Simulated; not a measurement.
wurtzite ZnS, (0001) cell, strained to CdS -2.0% (ZnS held in this type, which need not be the stable form; held in plane at the lattice of CdS strained by -2 %): strain +6.96 and +6.96 % in plane, -3.65 % along the normal after relaxing.

```
CELL_PARAMETERS angstrom
      4.11237     0.00000     0.00000
     -2.05618     3.56141     0.00000
      0.00000     0.00000     6.07420
ATOMIC_POSITIONS crystal
  Zn 0.33333 0.66667 0.99324
  S  0.33333 0.66667 0.38276
  Zn 0.66667 0.33333 0.49324
  S  0.66667 0.33333 0.88276
```

Values marked by level come from PBE (plane waves to 420 eV, PAW); r2SCAN (plane waves to 500 eV, PAW); PBE with spin-orbit coupling (plane waves to 420 eV, PAW); HSE06 (plane waves to 420 eV, PAW); HSE06 with spin-orbit coupling (plane waves to 420 eV, PAW). Geometries and values that name no level are of the first. Values not marked SOC have no spin–orbit coupling; PBE gaps are too small against experiment. Its k-point mesh 9×9×5, Fermi–Dirac width 0.01 eV. HSE06 ran on meshes of its own (6×6×4, 6×6×3); its edges and gaps are taken over the mesh and over extra points off it, mostly where PBE has its edges.

All levels ran on one geometry.

| level | mesh | gap (eV) | valence edge over the mean potential (eV) | conduction edge (eV) |
|---|---|---|---|---|
| PBE | 9×9×5 | 1.54 | 1.45 | 3.00 |
| r2SCAN | 9×9×5 | 2.07 | 1.18 | 3.25 |
| HSE06 | 6×6×4 | ? | ? | ? |
| PBE+SOC | 9×9×5 | 1.54 | 1.46 | 3.00 |
| HSE06+SOC | 6×6×3 | ? | ? | ? |

Task: What belongs in the gaps?

Result: 
- HSE06, gap (eV): 2.69
- HSE06, valence edge over the mean potential (eV): 0.77
- HSE06, conduction edge (eV): 3.46
- HSE06+SOC, gap (eV): 2.68
- HSE06+SOC, valence edge over the mean potential (eV): 0.78
- HSE06+SOC, conduction edge (eV): 3.46
